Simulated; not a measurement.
Base system: ZnSiP$_{2}$ in the chalcopyrite structure (space group I-42d, No. 122).

```
CELL_PARAMETERS angstrom
     -2.70935     2.70935     5.26972
      2.70935    -2.70935     5.26972
      2.70935     2.70935    -5.26972
ATOMIC_POSITIONS crystal
  Zn 0.75000 0.25000 0.50000
  Zn 0.00000 0.00000 0.00000
  Si 0.25000 0.75000 0.50000
  Si 0.50000 0.50000 0.00000
  P  0.14230 0.12500 0.51730
  P  0.60770 0.62500 0.48270
  P  0.37500 0.85770 0.98270
  P  0.87500 0.39230 0.01730
```

Levels (PAW): PBE (420 eV, without spin-orbit coupling); r2SCAN (500 eV, no spin-orbit coupling).

Its gap is 1.36 eV with PBE and 1.60 eV with r2SCAN.

Now apply this change: a hydrostatic pressure of 9 GPa.

With PBE the gap becomes 1.14 eV.

Q: If the r2SCAN correction stayed the same, what would the r2SCAN gap be, and what does the r2SCAN run give?

A: A rigid correction of +0.24 eV gives 1.38 eV. The r2SCAN run gives 1.39 eV, so the two effects roughly add.

Single points use the geometry relaxed with PBE. Load acts through the strain it causes; cell and atoms are relaxed under it. No phonon test of stability was made. No other phases were tried under pressure.
